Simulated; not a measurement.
A periodic model of molten Al₃₂O₂₄N₁₆: The frame is taken from the liquid, at a set temperature of 3200 K (mean kinetic temperature of the stretch 3453 K), run with the CHGNet potential and a short-range wall. O and N atoms were pushed apart under 1.9 Å during the dynamics, to hinder bonds among them. The volume is set by the preparation, not predicted. It is a model cell: composition and starting density were chosen by hand, and all elements were melted together. Levels lie close to the Fermi energy in this frame, and no moments were tried. The stretch lasted under a few ps.

```
CELL_PARAMETERS angstrom
      9.20092     0.00000     0.00000
      0.00000     9.20092     0.00000
      0.00000     0.00000     9.20092
ATOMIC_POSITIONS crystal
  Al 0.28225 0.18063 0.71910
  Al 0.73459 0.89959 0.56771
  Al 0.69903 0.24086 0.45075
  Al 0.27453 0.52429 0.76454
  Al 0.80518 0.55582 0.39441
  Al 0.67847 0.57499 0.67578
  Al 0.41727 0.23878 0.11596
  Al 0.46756 0.44532 0.38838
  Al 0.77420 0.21476 0.76229
  Al 0.26079 0.91337 0.26330
  Al 0.64128 0.96270 0.85285
  Al 0.20921 0.03609 0.02721
  Al 0.45125 0.82776 0.74312
  Al 0.93099 0.98362 0.94667
  Al 0.60888 0.93497 0.22040
  Al 0.28590 0.21409 0.35910
  Al 0.96387 0.73651 0.78909
  Al 0.96287 0.02626 0.30799
  Al 0.44559 0.71653 0.03349
  Al 0.12429 0.74834 0.00250
  Al 0.50526 0.72384 0.41823
  Al 0.17907 0.56762 0.22813
  Al 0.55572 0.43008 0.82209
  Al 0.12735 0.87728 0.56910
  Al 0.70720 0.23578 0.14419
  Al 0.12353 0.45261 0.51741
  Al 0.02254 0.26274 0.00538
  Al 0.96697 0.42215 0.78656
  Al 0.91564 0.49851 0.13979
  Al 0.88981 0.75637 0.21382
  Al 0.46769 0.04154 0.51236
  Al 0.97047 0.19978 0.55946
  O  0.81296 0.04534 0.83841
  O  0.43105 0.61226 0.27660
  O  0.63663 0.85390 0.02207
  O  0.91780 0.86467 0.51457
  O  0.13069 0.29993 0.64255
  O  0.59331 0.09097 0.11788
  O  0.87964 0.36358 0.52592
  O  0.24663 0.23903 0.96057
  O  0.50191 0.19360 0.41963
  O  0.30968 0.55170 0.02126
  O  0.37688 0.33583 0.76558
  O  0.61183 0.96076 0.41859
  O  0.23449 0.59197 0.58026
  O  0.08629 0.44194 0.11365
  O  0.02907 0.08702 0.05613
  O  0.78979 0.89544 0.27388
  O  0.99090 0.23293 0.82204
  O  0.98513 0.55935 0.37845
  O  0.70941 0.09695 0.62595
  O  0.87373 0.19531 0.33469
  O  0.26552 0.09241 0.20002
  O  0.65444 0.37320 0.31373
  O  0.86929 0.31478 0.08282
  O  0.54771 0.30976 0.01228
  N  0.07467 0.57512 0.86137
  N  0.46342 0.59475 0.86148
  N  0.66210 0.80267 0.74814
  N  0.90384 0.80938 0.97530
  N  0.09156 0.06843 0.45142
  N  0.47382 0.02694 0.73214
  N  0.68995 0.70462 0.45390
  N  0.75352 0.42576 0.78967
  N  0.30718 0.85337 0.07051
  N  0.52581 0.55777 0.52278
  N  0.07947 0.88002 0.81297
  N  0.27504 0.39100 0.32261
  N  0.09022 0.78801 0.24017
  N  0.20151 0.93313 0.72654
  N  0.33239 0.86508 0.45536
  N  0.80011 0.61490 0.21341
```

Level of theory: PBE, scalar-relativistic without spin-orbit coupling (plane waves to 420 eV, PAW). Sampling: the zone centre alone; Fermi-Dirac width 0.1 eV; no spin polarisation. One k-point is coarse where levels lie close to the Fermi energy, as here: forces can move by some tenths of an eV/Å on a denser mesh.

Task: What static pressure (without the ions' kinetic part) does the frame have on this sampling and cutoff?

Result: 11.31 GPa

Task: Which atoms bear the largest forces, and how large is the r.m.s. force component?

Result: N72 (9.47 eV/Å along [-0.70, -0.67, -0.25]), Al30 (9.30 eV/Å along [0.54, 0.78, -0.31]), Al23 (7.55 eV/Å along [-0.53, -0.55, 0.65]), O50 (7.01 eV/Å along [0.92, -0.31, 0.23]), N60 (6.83 eV/Å along [0.09, -0.88, 0.47]), N66 (6.62 eV/Å along [0.28, -0.20, 0.94]), Al6 (6.54 eV/Å along [-0.06, 0.90, -0.42]), Al27 (6.48 eV/Å along [0.88, 0.44, 0.16]). The r.m.s. component is 2.37 eV/Å.
